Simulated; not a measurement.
Consider a 80-atom cell of (In,Ga)2O3 started in the bixbyite structure, site fractions In 0.750, Ga 0.250, short-range order 0.00 in the first shell of the mixed sites (0 is random, a negative value favours unlike neighbours), space group P1 at the end. Its start:

```
CELL_PARAMETERS angstrom
     10.07562     0.00040    -0.00016
      0.00040    10.07550     0.00416
     -0.00016     0.00416    10.07556
ATOMIC_POSITIONS crystal
  In 0.75345 0.25627 0.24130
  In 0.24847 0.75259 0.75048
  Ga 0.24843 0.24625 0.24638
  In 0.75252 0.74784 0.75178
  In 0.24398 0.75368 0.25314
  Ga 0.75390 0.25496 0.75486
  In 0.24994 0.24326 0.75518
  In 0.75404 0.74766 0.25168
  In 0.00614 0.25624 0.46568
  In 0.49659 0.75282 0.97148
  Ga 0.03556 0.49354 0.24490
  In 0.53077 0.00704 0.75573
  In 0.46965 0.49533 0.75455
  In 0.97371 0.00531 0.24543
  Ga 0.24789 0.03551 0.49592
  In 0.75369 0.52553 0.99941
  In 0.75357 0.46520 0.50334
  Ga 0.24775 0.97484 0.00159
  In 0.00335 0.74456 0.03043
  In 0.50159 0.24550 0.53188
  In 0.03322 0.00383 0.75016
  In 0.52701 0.49640 0.24921
  In 0.24672 0.45811 0.00387
  In 0.75114 0.97289 0.50130
  In 0.46084 0.00657 0.24970
  Ga 0.96939 0.49259 0.75073
  In 0.75160 0.04018 0.99554
  In 0.24608 0.52672 0.49911
  Ga 0.49600 0.24560 0.03315
  In 0.00164 0.74571 0.53343
  In 0.49738 0.75487 0.46855
  Ga 0.99789 0.25464 0.96390
  O  0.34374 0.61631 0.89400
  O  0.84919 0.12468 0.38500
  O  0.10027 0.33857 0.11813
  O  0.60821 0.85009 0.62205
  O  0.89615 0.16246 0.10559
  O  0.38859 0.65242 0.62059
  O  0.60938 0.16971 0.88357
  O  0.09928 0.64151 0.37604
  O  0.39279 0.33649 0.89143
  O  0.89381 0.84998 0.38142
  O  0.13075 0.11018 0.34420
  O  0.61951 0.61106 0.84881
  O  0.89175 0.39860 0.34075
  O  0.37163 0.90488 0.85857
  O  0.34709 0.37781 0.61429
  O  0.84886 0.88134 0.10675
  O  0.11870 0.14970 0.61080
  O  0.61095 0.65287 0.12083
  O  0.37773 0.36977 0.15985
  O  0.88224 0.88983 0.65609
  O  0.61410 0.34495 0.38152
  O  0.11361 0.85162 0.88425
  O  0.89614 0.34726 0.62905
  O  0.38345 0.85111 0.11943
  O  0.37685 0.16217 0.37831
  O  0.90290 0.63893 0.87453
  O  0.61056 0.11802 0.14732
  O  0.11333 0.59847 0.66157
  O  0.37852 0.61266 0.34609
  O  0.88078 0.12530 0.83780
  O  0.61771 0.89503 0.34451
  O  0.10595 0.38491 0.84537
  O  0.16101 0.38010 0.36843
  O  0.65384 0.88326 0.89287
  O  0.15828 0.88639 0.60116
  O  0.63900 0.37685 0.09949
  O  0.12594 0.89911 0.14248
  O  0.62695 0.38219 0.66469
  O  0.88873 0.59915 0.15783
  O  0.37663 0.09879 0.64053
  O  0.33817 0.12127 0.10117
  O  0.85100 0.61224 0.61658
  O  0.33715 0.89183 0.39789
  O  0.84860 0.37403 0.88622
  O  0.14587 0.11918 0.90386
  O  0.65299 0.61860 0.39462
  O  0.15113 0.60912 0.11848
  O  0.66624 0.12714 0.62142
```

The mixing enthalpy is taken against the end members in the bixbyite type (which need not be the stable form of Ga2O3), relaxed in the same cell and mesh.

Level of theory: PBE (plane waves to 420 eV, PAW). Spin–orbit coupling is left out; PBE gaps are too small against experiment. Its k-point mesh 2×2×2 shifted by 0.5, 0.5, 0.5, Fermi–Dirac width 0.01 eV.

| end member | weight | volume per atom (Å³) | PBE gap (eV) |
|---|---|---|---|
| In2O3 | 0.750 | 13.62 | 0.94 |
| Ga2O3 | 0.250 | 10.39 | 2.26 |

**Question.** Predict the alloy's volume, bond lengths, mixing enthalpy and gap.

**Answer.** 
* **volume per atom**: 12.77 Å³
* **In–O bonds**: 2.204 Å on average, from 2.116 to 2.299 (144)
* **Ga–O bonds**: 2.073 Å on average, from 1.971 to 2.188 (48)
* **mixing enthalpy per site of the mixed sublattice**: 68 meV
* **departure of the mean lattice parameter from Vegard's line**: under 0.15 %, inside the noise of the relaxations
* **PBE gap over the mesh and listed points off it**: 1.05 eV
